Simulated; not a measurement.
Band offset of BeSe/ZnS (001) on BeSe by the potential line-up, from a (001) superlattice of 6 double layers of BeSe and 6 of ZnS (both in the zinc blende type), in-plane lattice that of BeSe; the last plane of ZnS is replaced by that of BeSe, so both interfaces are alike; the cell holds Be6Se7Zn6S5. Offsets are the edge of ZnS less that of BeSe.

Levels used, each named beside its values: PBE (plane waves to 420 eV, PAW); HSE06 (plane waves to 420 eV, PAW); HSE06 with spin-orbit coupling (plane waves to 420 eV, PAW). Geometries and values that name no level are of the first. Values not marked SOC have no spin–orbit coupling; PBE gaps are too small against experiment. Its k-point mesh 7×7×1, Fermi–Dirac width 0.01 eV. HSE06 ran on meshes of its own (6×6×4, 5×5×1); its edges and gaps are taken over the mesh and over extra points off it, mostly where PBE has its edges.

```csv
quantity (eV),BeSe,ZnS
valence edge over the bulk's mean potential (HSE06),1.231,2.048
conduction edge over the same (HSE06),4.740,5.297
```

In the superlattice the mean electrostatic potential energy in ZnS lies -1.120 eV against that in BeSe (PBE).

Q: Work out the offsets and the type of alignment.

A: Valence: 2.048 − (1.231) + (-1.120) = -0.30 eV. Conduction: 5.297 − (4.740) + (-1.120) = -0.56 eV. The junction is type II (staggered).
